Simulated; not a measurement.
By PBEsol, the system below comes out a metal.

Input:

```xyz
1
Lattice="2.4573 0.0000 0.0000 0.0000 2.4573 0.0000 1.2287 -1.2287 1.7376" Properties=species:S:1:pos:R:3 pbc="T T T"
Ni     0.0000     0.0000     0.0000
```

Space group of this cell: Fm-3m, fcc (Cu type). The cell is taken as given; by PBEsol its mean pressure is -2.3 GPa.

Signs of the converged moments (0: under 0.4 μB), in the order of the atoms: +.

The current runs along the normal of the first two printed vectors, the (001) plane. All runs by the program, plane waves and PAW, without spin-orbit coupling; the base is PBEsol.

```tsv
run	mean pressure (GPa)	G/A, both spins (10¹⁵ S/m²)
base	-2.3	1.91
all lengths scaled by 0.98	13.1	[?]
all lengths scaled by 1.02	-13.6	[?]
lengths across the current scaled by 0.98, ions clamped	7.5	1.99
lengths across the current scaled by 1.02, ions clamped	-10.2	[?]
lengths along the current scaled by 0.97, ions clamped	4.9	1.95
lengths along the current scaled by 1.03, ions clamped	-8.3	1.89
```

### Question
Complete the blanks.

### Answer

- all lengths scaled by 0.98, G/A, both spins (10¹⁵ S/m²): 2.02
- all lengths scaled by 1.02, G/A, both spins (10¹⁵ S/m²): 1.84
- lengths across the current scaled by 1.02, ions clamped, G/A, both spins (10¹⁵ S/m²): 1.86
